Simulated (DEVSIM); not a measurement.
Structure: Schottky contact on p-type In0.49Ga0.51P, at 300 K.

```csv
layer (left to right),material,thickness (μm),Na (cm⁻³),τn (s),τp (s)
1,In0.49Ga0.51P,0.310,4.9e16,6.4e-10,6.4e-10
```

Left contact: Schottky, work function 4.47 eV, emission velocity 3.9e6 cm/s. Right contact: ohmic. Voltage is applied to the left contact. Recombination: SRH at mid-gap, Auger. Mobility is constant in doping.

This is a model device: material constants are rounded textbook-type values typed into the input, and sizes, dopings and lifetimes were drawn at random. Values at 300 K.

| parameter | In0.49Ga0.51P |
|---|---|
| gap (eV) | 1.89 |
| affinity (eV) | 4 |
| permittivity | 11.8 |
| Nc (cm⁻³) | 9e17 |
| Nv (cm⁻³) | 1.3e19 |
| μn (cm²/Vs) | 1500 |
| μp (cm²/Vs) | 80 |
| Cn (cm⁶/s) | 3e-30 |
| Cp (cm⁶/s) | 3e-30 |

Model (solved in DEVSIM): 1D drift-diffusion, Boltzmann statistics, complete ionisation; no tunnelling, impact ionisation, image-force lowering or self-heating. Metal contacts follow the ideal Schottky-Mott rule: no Fermi-level pinning, no interface dipoles.

**Question.** Tabulate band edges, carrier densities and field at -1.15 V on the left contact.

**Answer.** Energies count from the Fermi level of the right contact; mesh points crowd at the junctions.

```json
[
 {"x (μm)": "0.000", "Ec (eV)": "1.620", "Ev (eV)": "-0.270", "n (cm⁻³)": "1.1e10", "p (cm⁻³)": "1.3e14", "field (V/cm)": "39000"},
 {"x (μm)": "0.005362", "Ec (eV)": "1.640", "Ev (eV)": "-0.250", "n (cm⁻³)": "5.2e9", "p (cm⁻³)": "4.9e14", "field (V/cm)": "36000"},
 {"x (μm)": "0.01173", "Ec (eV)": "1.661", "Ev (eV)": "-0.229", "n (cm⁻³)": "2.3e9", "p (cm⁻³)": "1.4e15", "field (V/cm)": "31000"},
 {"x (μm)": "0.01767", "Ec (eV)": "1.678", "Ev (eV)": "-0.212", "n (cm⁻³)": "1.2e9", "p (cm⁻³)": "2.8e15", "field (V/cm)": "27000"},
 {"x (μm)": "0.03025", "Ec (eV)": "1.706", "Ev (eV)": "-0.184", "n (cm⁻³)": "4.0e8", "p (cm⁻³)": "9.0e15", "field (V/cm)": "18000"},
 {"x (μm)": "0.04128", "Ec (eV)": "1.723", "Ev (eV)": "-0.167", "n (cm⁻³)": "2.1e8", "p (cm⁻³)": "1.7e16", "field (V/cm)": "12000"},
 {"x (μm)": "0.05158", "Ec (eV)": "1.733", "Ev (eV)": "-0.157", "n (cm⁻³)": "1.4e8", "p (cm⁻³)": "2.6e16", "field (V/cm)": "7800"},
 {"x (μm)": "0.07337", "Ec (eV)": "1.744", "Ev (eV)": "-0.146", "n (cm⁻³)": "8.6e7", "p (cm⁻³)": "4.0e16", "field (V/cm)": "2700"},
 {"x (μm)": "0.08840", "Ec (eV)": "1.746", "Ev (eV)": "-0.144", "n (cm⁻³)": "7.3e7", "p (cm⁻³)": "4.5e16", "field (V/cm)": "1200"},
 {"x (μm)": "0.1103", "Ec (eV)": "1.748", "Ev (eV)": "-0.142", "n (cm⁻³)": "6.2e7", "p (cm⁻³)": "4.8e16", "field (V/cm)": "270"},
 {"x (μm)": "0.1364", "Ec (eV)": "1.748", "Ev (eV)": "-0.142", "n (cm⁻³)": "5.3e7", "p (cm⁻³)": "4.9e16", "field (V/cm)": "-33"},
 {"x (μm)": "0.1672", "Ec (eV)": "1.748", "Ev (eV)": "-0.142", "n (cm⁻³)": "4.4e7", "p (cm⁻³)": "4.9e16", "field (V/cm)": "-110"},
 {"x (μm)": "0.1942", "Ec (eV)": "1.747", "Ev (eV)": "-0.143", "n (cm⁻³)": "3.6e7", "p (cm⁻³)": "4.9e16", "field (V/cm)": "-130"},
 {"x (μm)": "0.2170", "Ec (eV)": "1.747", "Ev (eV)": "-0.143", "n (cm⁻³)": "2.9e7", "p (cm⁻³)": "4.9e16", "field (V/cm)": "-130"},
 {"x (μm)": "0.2397", "Ec (eV)": "1.747", "Ev (eV)": "-0.143", "n (cm⁻³)": "2.2e7", "p (cm⁻³)": "4.9e16", "field (V/cm)": "-130"},
 {"x (μm)": "0.2553", "Ec (eV)": "1.746", "Ev (eV)": "-0.144", "n (cm⁻³)": "1.7e7", "p (cm⁻³)": "4.9e16", "field (V/cm)": "-130"},
 {"x (μm)": "0.2684", "Ec (eV)": "1.746", "Ev (eV)": "-0.144", "n (cm⁻³)": "1.3e7", "p (cm⁻³)": "4.9e16", "field (V/cm)": "-130"},
 {"x (μm)": "0.2795", "Ec (eV)": "1.746", "Ev (eV)": "-0.144", "n (cm⁻³)": "9600000", "p (cm⁻³)": "4.9e16", "field (V/cm)": "-130"},
 {"x (μm)": "0.2905", "Ec (eV)": "1.746", "Ev (eV)": "-0.144", "n (cm⁻³)": "6200000", "p (cm⁻³)": "4.9e16", "field (V/cm)": "-130"},
 {"x (μm)": "0.2981", "Ec (eV)": "1.746", "Ev (eV)": "-0.144", "n (cm⁻³)": "3800000", "p (cm⁻³)": "4.9e16", "field (V/cm)": "-130"},
 {"x (μm)": "0.3045", "Ec (eV)": "1.746", "Ev (eV)": "-0.144", "n (cm⁻³)": "1700000", "p (cm⁻³)": "4.9e16", "field (V/cm)": "-130"},
 {"x (μm)": "0.3100", "Ec (eV)": "1.746", "Ev (eV)": "-0.144", "n (cm⁻³)": "< 1e2", "p (cm⁻³)": "4.9e16", "field (V/cm)": "-130"}
]
```
